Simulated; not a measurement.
Results of rVV10 (PAW) for NiAs-type NiAs.

Settings: plane-wave cutoff 520 eV, 18×18×12 k mesh (along the axes of the cell as run), Fermi–Dirac smearing 0.05 eV, no spin polarisation, scalar-relativistic PAW data made under PBE.

Shape and atoms are relaxed at each volume.

Pressure at four volumes; x = ln(V/15.018 Å³). One pressure is withheld.

```csv
V (Å³/atom),x,P (GPa)
14.417,-0.0408,?
14.717,-0.0202,2.59
15.018,0.0000,0.01
15.618,0.0392,-4.35
```

Problem. Pass a parabola P(x) through the three rows shown, estimate the bulk modulus and its pressure derivative near zero pressure, and predict the withheld pressure.

Solution. Slopes between the rows: (0.01 − (2.59))/(0.0000 − (-0.0202)) = -127.72 and (-4.35 − (0.01))/(0.0392 − (0.0000)) = -111.22 GPa. Their difference over the span 0.0594 is c = 16.50/0.0594 = 277.8 GPa, so P(x) = 2.59 + (-127.72)(x − (-0.0202)) + 277.8 (x − (-0.0202))(x − (0.0000)). At the middle row B = −dP/dx = −[-127.72 + 277.8 × 0.0202] = 122.1 GPa, and B′ = dB/dP = 2c/B = 4.6. At x = -0.0408 the parabola gives 5.45 GPa; the run gives 5.48 GPa. The Birch–Murnaghan fit to the energies at all volumes has B0 = 122 GPa and B′ = 4.6.

Note: the bulk modulus comes from volumes at which shape and atoms were relaxed.
